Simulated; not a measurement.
Worked sum: reaction energy

This concerns the reaction energy. Reaction: 1/2 Au (fcc) + 1/2 Cu (fcc) → 1/2 CuAu (P4/mmm). Negative: the products are lower in energy.

CuAu (P4/mmm), 32 atoms in the cell, a perfect crystal, as a supercell of its own relaxed lattice; spin state with PBE: run without spin. Conventional cell: a = 2.872 Å, b = 2.872 Å, c = 3.637 Å, α = 90.00°, β = 90.00°, γ = 90.00°.

Method: PAW, neutral cells at 0 K with nuclei at rest, on structures from PBE. The program runs with its PAW set soft_1. Other levels take these structures. The lattices are those relaxed with PBE, so at other levels the solids can be strained, which adds to the spread. A dispersion term (D3(BJ), or D4 for r2SCAN) was computed beside these levels and is taken off wherever the name lacks it. The runs are scalar-relativistic, without spin-orbit coupling.

Total energies of the cells in eV, at zero smearing width. They compare only within one column; the weights balance every element.

```csv
cell,atoms,weight,r2SCAN,PBEsol
CuAu (P4/mmm),32,+1,-316743.77399,-313563.00553
Au (fcc),1,−16,-13165.13478,-13008.81603
Cu (fcc),1,−16,-6631.24374,-6588.76334
```

r2SCAN: (-316743.77399) − 16 × (-13165.13478) − 16 × (-6631.24374) = -1.718 eV; dividing by 32 gives -0.05 eV.

PBEsol: (-313563.00553) − 16 × (-13008.81603) − 16 × (-6588.76334) = -1.736 eV; dividing by 32 gives -0.05 eV.

What follows from the r2SCAN value: Per mole of the reaction as written, -0.054 eV × 96.485 = -5.2 kJ.
